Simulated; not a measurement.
Take SnTe in the rock salt structure (space group Fm-3m, No. 225; a = 6.409 Å) as the base.

All numbers come from Kohn–Sham DFT with the PBE functional, run with PAW and 420 eV plane waves, no SOC, earlier PAW set.

One change was made to it. Results:

The band gap changes from 0.05 eV to zero; the volume per atom falls by 0.68 Å³ to 32.23 Å³.

Question: Which of these changes matches the shifts?
(A) pressure −2 GPa
(B) pressure 0.9 GPa
(C) pressure 30 GPa
(D) pressure 15 GPa

Answer: B, pressure 0.9 GPa. For comparison, the volume per atom in the other runs: pressure 30 GPa gives 23.26 Å³; pressure −2 GPa gives 34.81 Å³; pressure 15 GPa gives 26.28 Å³.

With Te present, leaving out spin-orbit coupling can change the band edges. Load acts through the strain it causes; cell and atoms are relaxed under it. Whether these cells are dynamically stable was not tested. Competing high-pressure phases were not computed. All final runs are without spin polarisation. A zero or small gap of SnTe can be the functional's error rather than a property of the material.
